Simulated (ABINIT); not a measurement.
## A self-consistent single point of V (Im-3m, 1 atom in the cell) with ABINIT

Level of theory: PBE, norm-conserving pseudopotentials (PseudoDojo nc-sr-05 PBE standard) (plane waves; ABINIT).

Input:

```
# V, PseudoDojo nc-sr-05 PBE standard
pp_dirpath "./"
pseudos "V.upf"
acell 5.0018950414 5.0018950414 5.0018950414
rprim
        -0.5773502692    0.5773502692    0.5773502692
         0.5773502692   -0.5773502692    0.5773502692
         0.5773502692    0.5773502692   -0.5773502692
natom 1
ntypat 1
znucl 23
typat 1
xcart    0.0000000000    0.0000000000    0.0000000000
ecut 42
occopt 7
tsmear 0.136 eV
nband 12
kptopt 1
ngkpt 20 20 20
nshiftk 1
shiftk 0 0 0
nstep 60
toldfe 1.0e-09
prtwf 0
prtden 0
prtvol 1
```

Log, with long lists cut:

```
 Symmetries : space group Im -3 m (#229); Bravais cI (body-center cubic)

 -outvars: echo values of preprocessed input variables --------
            acell      5.0018950414E+00  5.0018950414E+00  5.0018950414E+00 Bohr
             ecut      4.20000000E+01 Hartree
              ixc     -101130
         kptrlatt       20    0    0      0   20    0      0    0   20
          kptrlen      1.00037901E+02
            natom           1
            nband          12
            ngfft          30      30      30
             nkpt         256
            nstep          60
             nsym          48
           ntypat           1
           occopt           7
            rprim     -5.7735026920E-01  5.7735026920E-01  5.7735026920E-01
                       5.7735026920E-01 -5.7735026920E-01  5.7735026920E-01
                       5.7735026920E-01  5.7735026920E-01 -5.7735026920E-01
          spgroup         229
           toldfe      1.00000000E-09 Hartree
           tsmear      4.99790825E-03 Hartree
            typat      1
            znucl       23.00000

== DATASET  1 ==================================================================

 Real(R)+Recip(G) space primitive vectors, cartesian coordinates (Bohr,Bohr^-1):
 R(1)= -2.8878454  2.8878454  2.8878454  G(1)=  0.0000000  0.1731395  0.1731395
 R(2)=  2.8878454 -2.8878454  2.8878454  G(2)=  0.1731395  0.0000000  0.1731395
 R(3)=  2.8878454  2.8878454 -2.8878454  G(3)=  0.1731395  0.1731395  0.0000000
 Unit cell volume ucvol=  9.6334497E+01 bohr^3
 Angles (23,13,12)=  1.09471221E+02  1.09471221E+02  1.09471221E+02 degrees

 getcut: wavevector=  0.0000  0.0000  0.0000  ngfft=  30  30  30
         ecut(hartree)=     42.000   => boxcut(ratio)=   2.05588

12 -101130 2 -1 1536                          pspcod,pspxc,lmax,lloc,mmax
     nproj     2     2     2

   1.79632871E+02                                ecore*ucvol(ha*bohr**3)

 newkpt: prtvol=0 or 1, do not print more k-points.
_setup2: Arith. and geom. avg. npw (full set) are    1252.529    1252.514

--- !BeginCycle
solver: {iscf: 7, nstep: 60, nline: 4, wfoptalg: 0, }
tolerances: {toldfe: 1.00E-09, }
...

     iter   Etot(hartree)      deltaE(h)  residm     vres2
 ETOT  1  -73.752051662486    -7.375E+01 4.177E-01 7.251E+01
 ETOT  2  -73.777212198132    -2.516E-02 7.035E-02 1.027E+02
 ETOT  3  -73.808105581670    -3.089E-02 1.100E-02 2.739E-02
 ETOT  4  -73.808116280545    -1.070E-05 2.072E-03 3.884E-04
 ETOT  5  -73.808116318025    -3.748E-08 9.898E-04 4.844E-06
 ETOT  6  -73.808116319438    -1.413E-09 6.696E-04 7.589E-09
 ETOT  7  -73.808116319442    -3.695E-12 3.681E-04 2.066E-10
 ETOT  8  -73.808116319441     1.165E-12 3.459E-04 1.378E-13

 At SCF step    8, etot is converged :
  for the second time, diff in etot=  1.165E-12 < toldfe=  1.000E-09

 Cartesian components of stress tensor (hartree/bohr^3)
  sigma(1 1)=  3.24506863E-04  sigma(3 2)=  0.00000000E+00
  sigma(2 2)=  3.24506863E-04  sigma(3 1)=  0.00000000E+00
  sigma(3 3)=  3.24506863E-04  sigma(2 1)=  0.00000000E+00

 ----iterations are completed or convergence reached----

 reduced coordinates (array xred) for    1 atoms
       0.000000000000      0.000000000000      0.000000000000
 cartesian forces (eV/Angstrom) at end:
    1     -0.00000000000000    -0.00000000000000    -0.00000000000000
 frms,max,avg= 0.0000000E+00 0.0000000E+00   0.000E+00  0.000E+00  0.000E+00 e/A
 length scales=  5.001895041400  5.001895041400  5.001895041400 bohr
              =  2.646888855668  2.646888855668  2.646888855668 angstroms
 Fermi (or HOMO) energy (hartree) =   0.42879   Average Vxc (hartree)=  -0.46529
 Eigenvalues (hartree) for nkpt= 256  k points:
 kpt#   1, nband= 12, wtk=  0.00013, kpt=  0.0000  0.0000  0.0000 (reduced coord)
  -1.91589   -0.93774   -0.93774   -0.93774    0.19078    0.44350    0.44350    0.44350
   0.51229    0.51229    1.16721    1.16721
      occupation numbers for kpt#   1
   2.00000    2.00000    2.00000    2.00000    2.00000    0.00003    0.00003    0.00003
   0.00000    0.00000    0.00000    0.00000
 prteigrs : prtvol=0 or 1, do not print more k-points.

--- !EnergyTerms
comment             : Components of total free energy in Hartree
kinetic             :  3.03508053374482E+01
hartree             :  1.48677588769180E+01
xc                  : -1.14226724228753E+01
Ewald energy        : -5.32430200906391E+01
psp_core            :  1.86467856292199E+00
local_psp           : -5.68709429529637E+01
non_local_psp       :  6.45904862306561E-01
internal            : -7.38074878268834E+01
'-kT*entropy'       : -6.28492557578811E-04
total_energy        : -7.38081163194410E+01
total_energy_eV     : -2.00842098515184E+03
band_energy         : -7.65630360199289E+00
...

-Cartesian components of stress tensor (GPa)         [Pressure= -9.5473E+00 GPa]
- sigma(1 1)=  9.54731992E+00  sigma(3 2)=  0.00000000E+00
- sigma(2 2)=  9.54731992E+00  sigma(3 1)=  0.00000000E+00
- sigma(3 3)=  9.54731992E+00  sigma(2 1)=  0.00000000E+00

 Calculation completed.
```

The run converged in 8 iterations.

The starting cell comes from a database of computed structures (which also holds hypothetical and non-ambient phases and stackings), without a prior relaxation at this level. Its lattice was rescaled by a random factor within 2.5 % of one. Spin polarisation is off. With a pressure of about -10 GPa the cell is away from its equilibrium volume at this level.

Cost on one core of a shared machine: roughly 4 min.
